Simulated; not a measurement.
**What 6 layers does to CsCl**

Start from CsCl in the CsCl type structure (space group Pm-3m, No. 221; a = 4.205 Å). Axes: x, y, z lie along the cube axes.

Now apply this change: a free-standing slab of 6 layers (12 atoms, 2 a layer) is cut normal to [110], with 15 Å of vacuum and the in-plane cell held at bulk.

Computed with PBE, PAW, 420 eV (no spin-orbit coupling). k-mesh 8×6×1 (Γ-centred); smearing 0.05 eV (Fermi–Dirac), for the changed cell.

The layer's space group (with vacuum) is Pmma (No. 51) and the band gap falls by 0.67 eV, from 5.01 eV to 4.34 eV. The gap character comes out as direct at Γ and the valence-band top at Γ (three highest levels, from the VBM) becomes 0.00, 0.00, -0.25 eV (base: 0.00, 0.00, 0.00 eV). The excess energy per area of both faces (slab less bulk energy over the cell's area: twice a surface energy) comes out as 0.28 J/m² and the change of the spacing d12 from its bulk value of 2.974 Å amounts to -2.6 %. The change of the spacing d23 from its bulk value of 2.974 Å is +0.6 %.

Slab and bulk use different k-meshes, which limits the precision of the excess energy. Stability against distortions was not tested. k-point labels follow each cell's own Brillouin zone.
